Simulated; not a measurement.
TiC (rock salt; ideal stoichiometry), cell Ti32C32, with the crystal as the starting point [in the run: it stayed crystalline; mean temperature 1723 K (target 1700 K)]; MD at a mean temperature of 1723 K and a mean pressure of -0.4 GPa, 5.2 ps sampled (in preparation the cell's shape was held), k-points: one point, (1/4, 1/4, 1/4), no spin polarisation or spin-orbit coupling.

Prepared at the same level. The single k-point off the zone centre breaks the cell's symmetry and adds a spurious shear stress. The cell wasn't fully relaxed to the target pressure: the run's mean is -0.4 GPa. On the run's last frame a denser k-mesh moved the forces by 0.134 eV/Å rms, the static pressure by -0.28 GPa and the free energy by -12 meV/atom, which is about how far such values are converged. Warnings of the run: stress scf threshold loose, symmetry auto disabled.

Give the C-Ti-C angle; volume per atom; coordination of C (bonds up to C-Ti 3.02 Å); first peak of g(C-Ti) at the level PBE.


| Property | Value |
|---|---|
| C-Ti-C angle | mean 106°, spread 33°, most frequent near 88° |
| volume per atom | 10.7 Å³ |
| coordination of C (bonds up to C-Ti 3.02 Å) | 6.00 (6-fold 100 %) |
| first peak of g(C-Ti) | 2.16 Å, height 5.6 |
